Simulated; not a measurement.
**Formation enthalpy of CsCl-type AuZn (cubic form, which distorts at low temperature): levels of theory against measurement**

Reference value: -0.235 eV/atom (measured, uncertainty and temperature not stated, not corrected to a static lattice; as tabulated in Nepal et al. (2020), arXiv:2007.11150).

### Question
What do LDA, PBE, rVV10, B3LYP (VWN-RPA form), Hartree–Fock give, and how far is each from the reference?

### Answer

```
level (code)                   value (eV/atom)  difference (eV/atom)
-----------------------------  ---------------  --------------------
LDA                            -0.225                +0.010
PBE                            -0.213                +0.022
rVV10                          -0.186                +0.049
B3LYP (VWN-RPA form)           -0.213                +0.022
Hartree–Fock                   -0.220                +0.015
```

Any of these levels can be the nearest once the reference is moved by up to 0.050 eV/atom (a margin picked here for doubts on the reference and the settings, and for temperature and zero-point motion) and values within 0.010 eV/atom count as equal.

The measured value isn't corrected to a static lattice, so vibrations enter the comparison.  Density-functional levels without +SOC have no spin–orbit coupling, which shifts binding energies of heavy elements. LDA, PBE, rVV10, B3LYP (VWN-RPA form), Hartree–Fock: symmetry holds this phase in the static calculation, where it need not be a minimum. B3LYP (VWN-RPA form), Hartree–Fock: an element that serves as reference has a cell well above its measured volume. Hartree–Fock: the cell is over a tenth larger than the published one (Hartree–Fock has no correlation and binds these metals too weakly). Each level is taken at its own relaxed cell. The program's density-functional and Hartree–Fock values are scalar-relativistic unless marked +SOC, with PAW data made under PBE.

Differences are worked out from the printed values.

The program is a first-principles code.
